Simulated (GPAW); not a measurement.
**Worked example: self-consistent single point of CaClF (P4/nmm, 6 atoms in the cell) in GPAW**

Method of the run: LDA (Perdew-Wang 92), GPAW PAW datasets LDA (gpaw-data 1.0.1) (plane waves; GPAW 25.7.0).

This input was run:

```python
from ase import Atoms
from ase.units import GPa
from gpaw import GPAW

atoms = Atoms(['Ca', 'Ca', 'Cl', 'Cl', 'F', 'F'],
              cell=[[3.870655, 0.000000, 0.000000],
                    [0.000000, 3.870655, 0.000000],
                    [0.000000, 0.000000, 6.832356]],
              scaled_positions=[[0.000000, 0.500000, 0.804830],
                                [0.500000, 0.000000, 0.195170],
                                [0.500000, 0.000000, 0.645100],
                                [0.000000, 0.500000, 0.354900],
                                [0.500000, 0.500000, 0.000000],
                                [0.000000, 0.000000, 0.000000]],
              pbc=True)

calc = GPAW(mode={'name': 'pw', 'ecut': 900},
            xc='LDA',
            kpts={'size': (7, 7, 4), 'gamma': True},
            occupations={'name': 'fermi-dirac', 'width': 0.05},
            nbands=-4,
            convergence={'density': 1e-05, 'energy': 1e-05, 'bands': -2},
            symmetry={'symmorphic': False, 'tolerance': 0.0005},
            maxiter=150,
            txt='-')

atoms.calc = calc

energy = atoms.get_potential_energy()
print('Energy (eV):', round(energy, 6))
forces = atoms.get_forces()
print('Forces (eV/Ang):')
print(forces.round(5))
stress = atoms.get_stress()
print('Stress (GPa, Voigt):', (stress / GPa).round(4))
```

Output, abridged:

```
Input parameters:
  convergence: {bands: -2,
                density: 1e-05,
                energy: 1e-05}
  kpts: {gamma: True,
         size: (7, 7, 4)}
  maxiter: 150
  mode: {ecut: 900,
         name: pw}
  nbands: -4
  occupations: {name: fermi-dirac,
                width: 0.05}
  symmetry: {symmorphic: False,
             tolerance: 0.0005}

species:
  Ca:
    name: Calcium
    Z: 20.0
    valence: 10
    core: 10
    charge: 0.0
    file: Ca.LDA.gz

    # Using partial waves for Ca as LCAO basis

  Cl:
    name: Chlorine
    Z: 17.0
    valence: 7
    core: 10
    charge: 0.0
    file: Cl.LDA.gz

    # Using partial waves for Cl as LCAO basis

  F:
    name: Fluorine
    Z: 9.0
    valence: 7
    core: 2
    charge: 0.0
    file: F.LDA.gz

    # Using partial waves for F as LCAO basis

Reference energy: -67369.002560  # eV

Spin-paired calculation

Convergence criteria:
 Maximum [total energy] change in last 3 cyles: 1e-05 eV / valence electron
 Maximum integral of absolute [dens]ity change: 1e-05 electrons / valence electron
 Maximum integral of absolute [eigenst]ate change: 4e-08 eV^2 / valence electron
 Maximum number of scf [iter]ations: 150

Symmetries present (total): 16
Symmetries with fractional translations: 8
196 k-points: 7 x 7 x 4 Monkhorst-Pack grid + [0.000000,0.000000,1/8]
30 k-points in the irreducible part of the Brillouin zone
       k-points in crystal coordinates                weights
   0:     0.00000000    0.00000000    0.00000000          1/196
   1:     0.00000000    0.00000000    0.25000000          2/196
   2:     0.00000000    0.00000000    0.50000000          1/196
   [... 7 lines left out ...]
          ...
  29:     0.42857143    0.42857143    0.50000000          4/196

Wave functions: Plane wave expansion
  Cutoff energy: 900.000 eV
  Number of coefficients (min, max): 6242, 6320
  Pulay-stress correction: 0.000000 eV/Ang^3 (de/decut=0.000000)

Occupation numbers: Fermi-Dirac:
  width: 0.0500  # eV

Eigensolver

Densities:
  Coarse grid: 28*28*48 grid
  Fine grid: 56*56*96 grid
  Total Charge: 0.000000

Density mixing:
  Method: separate
  Backend: pulay
  Linear mixing parameter: 0.05
  old densities: 5
  Damping of long wavelength oscillations: 50

Hamiltonian:
  XC and Coulomb potentials evaluated on a 56*56*96 grid
  External potential:
    NoExternalPotential

Number of atoms: 6
Number of atomic orbitals: 26
Number of bands in calculation: 28
Number of valence electrons: 48
Bands to converge: 26

Density initialized from atomic densities
  26 bands from LCAO basis set
  2 bands from random numbers

Atomic positions and initial magnetic moments

Positions:
   0 Ca     0.000000    1.935328    5.498885    ( 0.0000,  0.0000,  0.0000)
   1 Ca     1.935328    0.000000    1.333471    ( 0.0000,  0.0000,  0.0000)
   2 Cl     1.935328    0.000000    4.407553    ( 0.0000,  0.0000,  0.0000)
   3 Cl     0.000000    1.935328    2.424803    ( 0.0000,  0.0000,  0.0000)
   4 F      1.935328    1.935328    0.000000    ( 0.0000,  0.0000,  0.0000)
   5 F      0.000000    0.000000    0.000000    ( 0.0000,  0.0000,  0.0000)

Unit cell:
           periodic     x           y           z      points  spacing
  1. axis:    yes    3.870655    0.000000    0.000000    28     0.1382
  2. axis:    yes    0.000000    3.870655    0.000000    28     0.1382
  3. axis:    yes    0.000000    0.000000    6.832356    48     0.1423

  Lengths:   3.870655   3.870655   6.832356
  Angles:   90.000000  90.000000  90.000000

Effective grid spacing dv^(1/3) = 0.1396

     iter     time        total  log10-change:
                         energy   eigst   dens
iter:   1 --:--:--   -34.376431   +0.61
iter:   2 --:--:--   -34.238470   +0.29  -1.28
iter:   3 --:--:--   -33.638059   +0.03  -1.34
iter:   4 --:--:--   -33.562001   -0.27  -1.50
iter:   5 --:--:--   -34.021646   -0.39  -1.59
iter:   6 --:--:--   -33.545829   -0.44  -1.71
iter:   7 --:--:--   -33.555681   -0.87  -2.45
iter:   8 --:--:--   -33.550408   -0.91  -2.46
iter:   9 --:--:--   -33.554215   -1.08  -3.03
iter:  10 --:--:--   -33.552755   -1.09  -2.79
iter:  11 --:--:--   -33.550276   -1.26  -2.80
iter:  12 --:--:--   -33.550339   -1.40  -3.61
iter:  13 --:--:--   -33.550333c  -1.37  -3.67
iter:  14 --:--:--   -33.550318c  -1.58  -3.76
iter:  15 --:--:--   -33.550318c  -1.58  -3.88
iter:  16 --:--:--   -33.550327c  -1.59  -3.90
iter:  17 --:--:--   -33.550313c  -1.71  -3.82
iter:  18 --:--:--   -33.550314c  -1.88  -4.01
   [... 5 lines left out ...]
iter:  24 --:--:--   -33.550315c  -2.13  -4.35
iter:  25 --:--:--   -33.550314c  -2.29  -4.41
iter:  26 --:--:--   -33.550314c  -2.45  -4.51
iter:  27 --:--:--   -33.550316c  -2.56  -4.50
iter:  28 --:--:--   -33.550313c  -2.64  -4.38
iter:  29 --:--:--   -33.550313c  -2.83  -5.15c
iter:  30 --:--:--   -33.550313c  -2.99  -5.12c
iter:  31 --:--:--   -33.550313c  -3.04  -4.98
iter:  32 --:--:--   -33.550313c  -3.07  -5.18c
iter:  33 --:--:--   -33.550313c  -3.16  -5.25c
iter:  34 --:--:--   -33.550313c  -3.29  -5.19c
iter:  35 --:--:--   -33.550313c  -3.29  -5.29c
iter:  36 --:--:--   -33.550313c  -3.48  -5.35c
iter:  37 --:--:--   -33.550313c  -3.55  -5.45c
   [... 59 lines left out ...]
iter:  97 --:--:--   -33.550313c  -6.97  -11.07c
iter:  98 --:--:--   -33.550313c  -7.18  -11.25c
iter:  99 --:--:--   -33.550313c  -7.26  -11.12c
iter: 100 --:--:--   -33.550313c  -7.23  -11.28c
iter: 101 --:--:--   -33.550313c  -7.23  -11.32c
iter: 102 --:--:--   -33.550313c  -7.45c -11.39c

Converged after 102 iterations.

Dipole moment: (-0.000000, -0.000000, -0.000000) |e|*Ang

Energy contributions relative to reference atoms: (reference = -67369.002560)

Kinetic:        +24.653872
Potential:      -22.675815
External:        +0.000000
XC:             -34.511489
Entropy (-ST):   -0.000000
Local:           -1.016881
SIC:             +0.000000
--------------------------
Free energy:    -33.550313
Extrapolated:   -33.550313

Showing only first 2 kpts
 Kpt  Band  Eigenvalues  Occupancy
  0    22      2.57934    2.00000
  0    23      2.57934    2.00000
  0    24      7.99391    0.00000
  0    25      8.64589    0.00000

  1    22      2.56235    2.00000
  1    23      2.56235    2.00000
  1    24      8.17575    0.00000
  1    25      9.07852    0.00000

Fermi level: 5.46582

Gap: 5.415 eV
Transition (v -> c):
  (s=0, k=0, n=23, [0.00, 0.00, 0.00]) -> (s=0, k=0, n=24, [0.00, 0.00, 0.00])
No difference between direct/indirect transitions
Energy (eV): -33.550313

Forces in eV/Ang:
  0 Ca    0.00000    0.00000    0.23732
  1 Ca    0.00000    0.00000   -0.23732
  2 Cl    0.00000    0.00000    0.02043
  3 Cl    0.00000    0.00000   -0.02043
  4 F    -0.00000    0.00000    0.00000
  5 F     0.00000    0.00000    0.00000

Stress tensor:
     0.032625     0.000000    -0.000000
     0.000000     0.032625     0.000000
    -0.000000     0.000000     0.031768
Stress (GPa, Voigt): [ 5.227   5.227   5.0897  0.     -0.      0.    ]
```

The run converged in 102 iterations. GPAW prints stress with tension positive.

At such cutoffs GPAW's stress carries a finite-basis (Pulay) error, which enters relaxed cells too; its log prints stress with tension positive.

The starting cell comes from a database of computed structures (which also holds hypothetical and non-ambient phases and stackings), without a prior relaxation at this level. Its lattice was rescaled by a random factor within 2.5 % of one.

Cost on one core of a shared machine: roughly 7 min.
